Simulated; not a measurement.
Rock-salt LaSe

Computed with PBE (plane waves, PAW).

Run with plane-wave cutoff 520 eV, scalar-relativistic PAW data made under PBE.

Cell: relaxed at this level.

```json
{
 "lattice_constant_a": "6.106 Å",
 "bulk modulus B0": "68.7 GPa"
}
```

Note: the bulk modulus is −V dP/dV from two relaxed cells at ±2 % in volume.

Spin–orbit coupling is not included.

Computed values are for the static lattice.
